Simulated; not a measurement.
ZnSe under load (space group I-4m2), PBEsol with spin-orbit coupling, rigid bands. Condition of this run: uniaxial stress zz = -2 GPa (compression positive) (the target of the relaxation). Band gap 1.00 eV, N_c = 6.98e17 cm⁻³ and N_v = 7.32e18 cm⁻³ at 300 K, conductivity masses along y (a = (0.00, 2.78, 2.92) Å; b = (2.78, 0.00, 2.92) Å; c = (2.78, 2.78, 0.00) Å) of 0.0954 mₑ (electrons) and 0.440 mₑ (holes). Take k_BT = 0.02585 eV.

What thermal injection velocity √(2k_BT/πm) limits a ballistic channel along the direction named?

1.74e7 cm/s for electrons and 8.11e6 cm/s for holes, a ratio of √(m_h/m_e) = 2.15, for dilute carriers.

What built-in voltage has an abrupt junction with N_A = 1e17 and N_D = 1e17 cm⁻³, all dopants ionised?

V_bi = E_g/e − (k_BT/e) ln(N_c N_v/(N_A N_D)) = 1.00 − 0.02585 × 6.24 = 0.84 V, for the computed gap.

Find the intrinsic carrier density and the intrinsic Fermi level.

n_i = √(N_c N_v) exp(−E_g/2k_BT) = 2.26e18 × exp(−19.34) = 9.0e9 cm⁻³. The level lies (k_BT/2) ln(N_v/N_c) = 30 meV from mid-gap (positive towards the conduction band). Each 0.1 eV added to the gap lowers n_i by a factor of 6.9.

Rigid bands with the computed gap; masses take one relaxation time for all states.
